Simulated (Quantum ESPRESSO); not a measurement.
A working Quantum ESPRESSO input for the (101) slab of NaCl (cut from a parent of space group no. 225; 16 atoms in the cell) (DFT, PBE, plane waves, GBRV 1.5 ultrasoft (PBE) pseudopotentials):

```fortran
&control
 calculation = 'scf'
 outdir = './tmp'
 pseudo_dir = './'
 verbosity = 'high'
 tprnfor = .true.
 tstress = .true.
/
&system
 ibrav = 0
 nat = 16
 ntyp = 2
 ecutwfc = 40
 ecutrho = 200
 occupations = 'smearing'
 smearing = 'marzari-vanderbilt'
 degauss = 0.0073499
/
&electrons
 conv_thr = 1.0d-9
 mixing_beta = 0.4
/
ATOMIC_SPECIES
Na    22.9898  na_pbe_v1.5.uspp.F.UPF
Cl    35.4500  cl_pbe_v1.4.uspp.F.UPF
ATOMIC_POSITIONS crystal
Na    0.0000000000    0.6250000000    0.4448960000
Na    0.5000000000    0.3750000000    0.3346890000
Na    0.0000000000    0.1250000000    0.4448960000
Na    0.5000000000    0.8750000000    0.3346890000
Na    0.0000000000    0.1250000000    0.6653110000
Na    0.5000000000    0.8750000000    0.5551040000
Na    0.0000000000    0.6250000000    0.6653110000
Na    0.5000000000    0.3750000000    0.5551040000
Cl    0.0000000000    0.8750000000    0.3346890000
Cl    0.5000000000    0.1250000000    0.4448960000
Cl    0.0000000000    0.3750000000    0.3346890000
Cl    0.5000000000    0.6250000000    0.4448960000
Cl    0.0000000000    0.3750000000    0.5551040000
Cl    0.5000000000    0.6250000000    0.6653110000
Cl    0.0000000000    0.8750000000    0.5551040000
Cl    0.5000000000    0.1250000000    0.6653110000
K_POINTS automatic
4 3 1  0 0 0
CELL_PARAMETERS angstrom
   5.6920690000     0.0000000000     0.0000000000
   0.0000000000     8.0498010000     0.0000000000
   0.0000000000     0.0000000000    17.9271000000
```

The run converged in 11 iterations: free energy E − TS -14028.6332 eV; top of the valence band (on the code's own zero) -2.63 eV; gap on the k-point mesh 4.04 eV; pressure averaged over the cell with its vacuum -0.27 GPa; largest force (vector length) 0.309 eV/Å. Each of these slips is then made, one at a time:

(1)
files of Na and Cl swapped in ATOMIC_SPECIES, so the sites hold each other's element; pseudopotentials: {Na: na_pbe_v1.5.uspp.F.UPF, Cl: cl_pbe_v1.4.uspp.F.UPF} → {Na: cl_pbe_v1.4.uspp.F.UPF, Cl: na_pbe_v1.5.uspp.F.UPF}

(2)
```diff
- ecutrho = 200
```

(3)
```diff
-CELL_PARAMETERS angstrom
-   5.6920690000     0.0000000000     0.0000000000
-   0.0000000000     8.0498010000     0.0000000000
-   0.0000000000     0.0000000000    17.9271000000
+CELL_PARAMETERS bohr
+   5.6920686264     0.0000000000     0.0000000000
+   0.0000000000     8.0498005436     0.0000000000
+   0.0000000000     0.0000000000    17.9271004203
```

**Question.** Predict the outcome of each change.

**Answer.** 
(1) Potential files assigned to the wrong elements. In this rock-salt slab the Na and Cl sites are equivalent, so the swap gives the same slab, merely shifted, and the results can't reveal the slip; in most other compounds they would change. The run converged in 11 iterations, and against the sound input the largest force stays at 0.309 eV/Å and the gap on the mesh stays at 4.043 eV.

(2) The density cutoff falls to the code's default of four times ecutwfc, which is often too low for ultrasoft potentials but does little harm here. The run converged in 11 iterations, and against the sound input the free energy is nearly the same (within 1 meV/atom), the largest force stays at 0.309 eV/Å and the gap on the mesh moves little (4.043 to 4.042 eV).

(3) Cell lengths in the wrong unit (bohr against Å). The run converged in 14 iterations without an error; against the sound input the free energy goes up by 30.3 eV/atom, the largest force goes from 0.309 to 63.39 eV/Å and no clean gap remains on the mesh (levels overlap or are partly filled), against 4.04 eV before. The full log also holds: “WARNING: integrated charge=   128.00285541, expected=   128.00000000” and “WARNING: integrated charge=   128.00229069, expected=   128.00000000”.

The starting cell comes from a database of computed structures (which also holds hypothetical and non-ambient phases and stackings), without a prior relaxation at this level. The slab is cut from that crystal, and its faces are unrelaxed. Its lattice was rescaled in the plane by a random factor within 2.5 % of one. Spin polarisation is off, though cut faces can carry moments; a gap of a slab can lie between surface states.

Left out of this page: 4 runs of the series outside the window shown, repeating another row's setting, or not comparable.
